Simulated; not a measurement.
Terminations of the (0001) surface of hcp Mg, measured from the surface 'a pseudomorphic layer of Cu in the host's stacking'. Atoms come from or go to: Cu: fcc Cu, Fe: bcc Fe, ferromagnetic, Ge: germanium, Mg: hcp Mg, Mn: fcc-type Mn, layered antiferromagnet, Pd: fcc Pd, Rh: fcc Rh, Sc: hcp Sc, Si: silicon, Ti: hcp Ti, V: bcc V, Zn: hcp Zn. ΔE is the energy of forming the row's surface from that one (negative: more stable at these reservoirs); the vacuum level's shift is aligned on the shared bottom. No zero-point or thermal terms. These are constructed structures in small cells; real faces may alloy, dewet or reconstruct in larger ones, and not all known structures of the face are among them. Slabs of about 15 Å with all that they carry, Fermi-Dirac smearing of 0.1 eV. Bottom of the slabs: a bare face, its two planes held. Relaxed from the named starts with such symmetry as they have, on meshes of like density; energies extrapolated to zero smearing; no spin-orbit coupling, no U. Spin-polarised runs, if any, are marked in brackets, and their order is one that fits the cell; the others ran without spin. A dash marks a value that is undefined for that row (no clear gap, or no work function of a gapped slab) or was not read reliably on its mesh.

These are PBE (plane waves to 420 eV, PAW) values and carry that method's errors.

```csv
surface,atoms added per 1x1,ΔE per 1x1 (eV),shift of the vacuum level (eV),work function (eV)
"a layer of Mn in place of the second plane [spin, 3.7 μB a cell]","-1 Cu, -1 Mg, +1 Mn",0.21,-0.61,3.62
a pseudomorphic layer of Ge in the host's stacking,"-1 Cu, +1 Ge",-0.56,0.41,4.57
a pseudomorphic layer of Zn in the host's stacking,"-1 Cu, +1 Zn",-0.47,-0.03,4.16
"a layer of V in place of the second plane [spin, 2.6 μB a cell]","-1 Cu, -1 Mg, +1 V",…,-0.52,3.73
a pseudomorphic layer of Sc in the host's stacking,"-1 Cu, +1 Sc",…,-0.64,3.54
a pseudomorphic layer of Si in the host's stacking,"-1 Cu, +1 Si",0.10,0.70,4.85
a layer of Rh in place of the second plane,"-1 Cu, -1 Mg, +1 Rh",-1.15,-0.76,3.46
a pseudomorphic layer of Ti in the host's stacking,"-1 Cu, +1 Ti",0.54,-0.16,4.02
"a pseudomorphic layer of Fe in the host's stacking [spin, 3.0 μB a cell]","-1 Cu, +1 Fe",…,-0.04,4.15
a layer of Si in place of the second plane,"-1 Cu, -1 Mg, +1 Si",-0.19,-0.30,3.89
a layer of Sc in place of the second plane,"-1 Cu, -1 Mg, +1 Sc",-0.58,-0.56,3.67
a pseudomorphic layer of Pd in the host's stacking,"-1 Cu, +1 Pd",…,0.27,4.45
```

### Question
Complete the blanks.

### Answer

- a layer of V in place of the second plane [spin, 2.6 μB a cell], ΔE per 1x1 (eV): 0.72
- a pseudomorphic layer of Sc in the host's stacking, ΔE per 1x1 (eV): -0.32
- a pseudomorphic layer of Fe in the host's stacking [spin, 3.0 μB a cell], ΔE per 1x1 (eV): 1.10
- a pseudomorphic layer of Pd in the host's stacking, ΔE per 1x1 (eV): -0.98
